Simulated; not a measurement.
Abridged output:

```
Pseudopotential: Co, paw, valence charge 17
Pseudopotential: Ge, paw, valence charge 14
Crystal: 8 atoms, lattice volume = 95.320 Å³
Basis set: ecut = 420 eV, 1863 PW (Γ), exchange–correlation on 64×64×64 points (8 copies of the dense FFT grid, shifted against one another)
Bands: 70, of which v1, the nominal top of the filled ones, is band 62 counted from 1 (61 counted from 0)
Symmetry: 12 space group operations
k-points: 76 of 1000 (time reversal used)
Functional: x = pbesol(κ = 0.804, μ = 0.12345679012345678), c = pbesol(β = 0.046)
SCF iter   1: F=—  HF=-37392.741042 eV  |F-HF|=—  |Δ(HF+E_count)|=         —  Δρ=1.90e-1  dr2=3.25e1  ethr=3.10e-3  ⟨swp⟩=4.9  Hψ=16547  notcnv=0  defer=14
SCF iter   2: F=—  HF=-37389.928903 eV  |F-HF|=—  |Δ(HF+E_count)|=    2.81e0  Δρ=7.39e-2  dr2=7.06e0  ethr=3.10e-3  ⟨swp⟩=3.3  Hψ=9577  notcnv=0  defer=140
SCF 1 converged in 12 iterations: F = -37388.379837 eV  dr2 = 2.69e-10
SCF converged after 12 iterations
Free energy (F): -37388.379837 eV
Internal energy: -37388.360282 eV  (E = F + TS)
E sigma→0 (E₀):  -37388.370059 eV
Entropy (-TS):   -0.019555 eV (-2.444 meV/atom)
Fermi energy:    17.816638 eV
--- Forces (eV/Å), atoms counted from 1 ---
  atom   1  Co     0.00025037     0.00025037     0.00025037
  atom   2  Co    -0.00025037    -0.00025037     0.00025037
  atom   3  Co     0.00025037    -0.00025037    -0.00025037
  atom   4  Co    -0.00025037     0.00025037    -0.00025037
  atom   5  Ge    -0.00367017    -0.00367017    -0.00367017
  atom   6  Ge     0.00367017     0.00367017    -0.00367017
  atom   7  Ge    -0.00367017     0.00367017     0.00367017
  atom   8  Ge     0.00367017    -0.00367017     0.00367017
--- Stress (GPa, compression-positive) ---
       -0.003460      -0.000000       0.000000
       -0.000000      -0.003460       0.000000
        0.000000       0.000000      -0.003460
  P = ⅓ Tr σ = -0.0035 GPa (-0.035 kbar)
```

What was computed, and what are the main results?

CoGe, 8 atoms in the cell, with Kohn–Sham DFT with the PBEsol functional, run with PAW and 420 eV plane waves, no spin-orbit coupling, earlier PAW set. The last SCF converged to F = -37388.379837 eV, or -4673.5475 eV per atom, at a pressure of 0.00 GPa. The total energy compares only with runs of the same code, potentials and settings.

Whether these cells are dynamically stable was not tested. Starting moments died away, wholly or in part, for the base; another magnetic solution may exist. The final runs are not spin-polarised. The cell is CoGe (space group P2_13, No. 198; non-magnetic; a cell from a computed database, its experimental status unchecked).
